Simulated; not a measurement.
**TaN under a change: uniaxial strain ε_zz = −0.54 %**

Start from TaN in the rock salt structure (space group Fm-3m, No. 225; a = 4.416 Å; relaxed with 0.1 eV smearing). Axes: x, y, z lie along the cube axes.

Modification: uniaxial strain ε_zz = −0.54 %, all other strain components held at zero; the atoms relax in the strained cell.

Method: PBE, PAW, 420 eV (no spin-orbit coupling), earlier PAW set. Γ-centred 23×23×23 mesh, Fermi–Dirac width 0.1 eV.

```csv
quantity,base,changed,shift
volume per atom,10.77 Å³,10.71 Å³,-0.06 Å³
space group,Fm-3m (No. 225),I4/mmm (No. 139),–
shortest interatomic distance,220.8 pm,219.6 pm,-1.2 pm
energy relative to the base (free energy F),0 meV/atom,+0.7 meV/atom,+0.7 meV/atom
"pressure (mean of the normal stresses, compression positive)",0.0 GPa,1.8 GPa,+1.8 GPa
band gap,zero,zero,–
"stress (xx, yy, zz, yz, xz, xy; compression positive)",–,"(0.7, 0.7, 4.0, 0.0, 0.0, 0.0) GPa",–
```

Final structure:

```
TaN
1.0
    0.00000     2.20825     2.19632
    2.20825     0.00000     2.19632
    2.20825     2.20825     0.00000
N Ta
1 1
Direct
  0.00000   0.00000   0.00000
  0.50000   0.50000   0.50000
```

Cost of the whole job for the changed cell (relaxation, final SCF and bands): about 70 core-seconds (a rough figure).

Whether these cells are dynamically stable was not tested. The final runs are not spin-polarised. This is not the structure that TaN has at room temperature and ambient pressure.
